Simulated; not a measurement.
Results of LDA (plane waves, PAW) for TlF (Pbcm, No. 57).

Numerical settings: plane-wave cutoff 500 eV, 6×6×6 k mesh, gaussian smearing 0.02 eV, scalar-relativistic PAW data made under PBE.

Cell (relaxed at this level):

```
TlF
1.0
    4.91856     0.00000     0.00000
    0.00000     5.28024     0.00000
    0.00000     0.00000     5.88686
Tl F
4 4
Direct
  0.25000   0.51611   0.26587
  0.75000   0.98389   0.26587
  0.25000   0.01611   0.73413
  0.75000   0.48389   0.73413
  0.25000   0.56942   0.86030
  0.75000   0.93058   0.86030
  0.25000   0.06942   0.13970
  0.75000   0.43058   0.13970
```

Task: Estimate the band gap that the calculation returns.

Result: 
* **band gap**: 2.58 eV (on the SCF k mesh)

Note: the volume lies 12 % below that of the published cell.

Spin–orbit coupling is not included; with these elements it can move the gap by several tenths of an eV or more.

Computed values are for the static lattice.

The program is a quantum-chemistry and plane-wave code.
